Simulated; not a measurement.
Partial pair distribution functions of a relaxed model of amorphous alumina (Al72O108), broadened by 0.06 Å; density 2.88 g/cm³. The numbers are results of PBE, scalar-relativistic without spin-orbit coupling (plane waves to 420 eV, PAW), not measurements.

Preparation: random packing, a CHGNet melt and quench, and a DFT relaxation. O atoms were pushed apart under 1.9 Å during the dynamics, to hinder bonds among them. The hot cell started wider than the set density and was brought back towards it in steps. It is the lowest in DFT energy of 4 quenches. It is a model cell: composition and starting density were chosen by hand, and all elements were melted together. No dispersion term was used. Its density started from a set value of 2.88 and ended at 2.88 g/cm³. The simulated quench (nominally 280 K/ps over its main leg) is rapid and tends to freeze in more defects than a deposited or slowly cooled glass has. One small periodic cell is one sample of the glass; other quenches scatter about these values. The volume was held where the preparation left it and the shape relaxed, at a PBE pressure of 0.2 GPa.

```json
[
 {"r (Å)": "1.50", "g Al-O": "0.01", "g Al-Al": "0.00", "g O-O": "0.00"},
 {"r (Å)": "1.60", "g Al-O": "0.38", "g Al-Al": "0.00", "g O-O": "0.00"},
 {"r (Å)": "1.70", "g Al-O": "3.88", "g Al-Al": "0.00", "g O-O": "0.00"},
 {"r (Å)": "1.80", "g Al-O": "9.07", "g Al-Al": "0.00", "g O-O": "0.00"},
 {"r (Å)": "1.90", "g Al-O": "5.23", "g Al-Al": "0.00", "g O-O": "0.00"},
 {"r (Å)": "2.00", "g Al-O": "1.47", "g Al-Al": "0.00", "g O-O": "0.00"},
 {"r (Å)": "2.10", "g Al-O": "0.47", "g Al-Al": "0.00", "g O-O": "0.00"},
 {"r (Å)": "2.20", "g Al-O": "0.15", "g Al-Al": "0.00", "g O-O": "0.00"},
 {"r (Å)": "2.30", "g Al-O": "0.04", "g Al-Al": "0.00", "g O-O": "0.04"},
 {"r (Å)": "2.40", "g Al-O": "0.05", "g Al-Al": "0.01", "g O-O": "0.51"},
 {"r (Å)": "2.50", "g Al-O": "0.06", "g Al-Al": "0.20", "g O-O": "1.44"},
 {"r (Å)": "2.60", "g Al-O": "0.05", "g Al-Al": "0.78", "g O-O": "1.74"},
 {"r (Å)": "2.70", "g Al-O": "0.08", "g Al-Al": "1.26", "g O-O": "2.47"},
 {"r (Å)": "2.80", "g Al-O": "0.17", "g Al-Al": "1.49", "g O-O": "2.87"},
 {"r (Å)": "2.90", "g Al-O": "0.30", "g Al-Al": "1.50", "g O-O": "2.74"},
 {"r (Å)": "3.00", "g Al-O": "0.41", "g Al-Al": "2.05", "g O-O": "2.27"},
 {"r (Å)": "3.10", "g Al-O": "0.52", "g Al-Al": "2.96", "g O-O": "1.82"},
 {"r (Å)": "3.20", "g Al-O": "0.62", "g Al-Al": "2.84", "g O-O": "1.22"},
 {"r (Å)": "3.30", "g Al-O": "0.63", "g Al-Al": "2.07", "g O-O": "0.75"},
 {"r (Å)": "3.40", "g Al-O": "0.83", "g Al-Al": "1.28", "g O-O": "0.50"},
 {"r (Å)": "3.50", "g Al-O": "1.10", "g Al-Al": "1.01", "g O-O": "0.44"},
 {"r (Å)": "3.60", "g Al-O": "1.25", "g Al-Al": "0.63", "g O-O": "0.69"},
 {"r (Å)": "3.70", "g Al-O": "1.27", "g Al-Al": "0.47", "g O-O": "0.62"},
 {"r (Å)": "3.80", "g Al-O": "1.34", "g Al-Al": "0.53", "g O-O": "0.65"},
 {"r (Å)": "3.90", "g Al-O": "1.18", "g Al-Al": "0.56", "g O-O": "0.69"},
 {"r (Å)": "4.00", "g Al-O": "1.24", "g Al-Al": "0.58", "g O-O": "0.55"},
 {"r (Å)": "4.10", "g Al-O": "1.41", "g Al-Al": "0.59", "g O-O": "0.55"},
 {"r (Å)": "4.20", "g Al-O": "1.74", "g Al-Al": "0.41", "g O-O": "0.59"},
 {"r (Å)": "4.30", "g Al-O": "1.78", "g Al-Al": "0.72", "g O-O": "0.61"},
 {"r (Å)": "4.40", "g Al-O": "1.53", "g Al-Al": "0.86", "g O-O": "0.73"},
 {"r (Å)": "4.50", "g Al-O": "1.38", "g Al-Al": "0.74", "g O-O": "0.96"},
 {"r (Å)": "4.60", "g Al-O": "1.21", "g Al-Al": "0.82", "g O-O": "1.02"},
 {"r (Å)": "4.70", "g Al-O": "0.94", "g Al-Al": "0.96", "g O-O": "1.05"},
 {"r (Å)": "4.80", "g Al-O": "0.78", "g Al-Al": "1.12", "g O-O": "1.12"},
 {"r (Å)": "4.90", "g Al-O": "0.63", "g Al-Al": "0.96", "g O-O": "1.15"},
 {"r (Å)": "5.00", "g Al-O": "0.74", "g Al-Al": "1.22", "g O-O": "1.29"},
 {"r (Å)": "5.10", "g Al-O": "0.62", "g Al-Al": "1.14", "g O-O": "1.38"},
 {"r (Å)": "5.20", "g Al-O": "0.58", "g Al-Al": "1.06", "g O-O": "1.41"},
 {"r (Å)": "5.30", "g Al-O": "0.71", "g Al-Al": "1.16", "g O-O": "1.22"},
 {"r (Å)": "5.40", "g Al-O": "0.74", "g Al-Al": "1.26", "g O-O": "1.23"},
 {"r (Å)": "5.50", "g Al-O": "0.78", "g Al-Al": "1.33", "g O-O": "1.21"},
 {"r (Å)": "5.60", "g Al-O": "0.79", "g Al-Al": "1.40", "g O-O": "1.18"},
 {"r (Å)": "5.70", "g Al-O": "0.76", "g Al-Al": "1.20", "g O-O": "1.13"},
 {"r (Å)": "5.80", "g Al-O": "0.83", "g Al-Al": "1.10", "g O-O": "1.12"},
 {"r (Å)": "5.90", "g Al-O": "0.94", "g Al-Al": "1.09", "g O-O": "0.99"},
 {"r (Å)": "6.00", "g Al-O": "1.05", "g Al-Al": "1.15", "g O-O": "0.93"}
]
```

Within 2.26 Å each Al has 4.44 O neighbours on average.
